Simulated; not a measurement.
We consider cubic perovskite CsPbF₃, described by G0W0@HSE06 (plane waves, hard PAW, contour deformation).

The cell has the measured lattice parameters. Conventional cell: a = 4.7748 Å, b = 4.7748 Å, c = 4.7748 Å, α = 90.00°, β = 90.00°, γ = 90.00°.

The quasiparticle gap at Γ at a fixed k mesh 2×2×2:

| response cutoff | value (eV) |
|---|---|
| 150 eV, 834 empty bands | 11.068 |
| 200 eV, 1284 empty bands | 11.174 |
| 250 eV, 1795 empty bands | 11.263 |
| 300 eV, 2360 empty bands | 11.333 |

Problem. Taking the value to converge with the response cutoff E as E^(−3/2), extrapolate from the last two rows.

Solution. With y = y∞ + c/w and weights w = 3953 and 5196 for the last two rows, y∞ = (w2 y2 − w1 y1)/(w2 − w1) = (5196 × 11.333 − 3953 × 11.263)/1243 = 11.556 eV, which lies 0.223 beyond the last row. Successive pairs of rows give 11.370, 11.487, 11.556. The limit also hangs on the law assumed, so its last digits aren't firm.

The other settings are not extrapolated, so this is the limit in one setting alone.

The smallest gap on this mesh lies away from Γ and is 5.12 eV at the 300 eV response cutoff, still rising with the cutoff.

Spin–orbit coupling is not included; with these elements it can move the gap by several tenths of an eV or more.

Note: filled d or f shells below the valence bands can shift G0W0 gaps through exchange with them, which wasn't tested here. Note: GW on a hybrid start was not checked against another program.
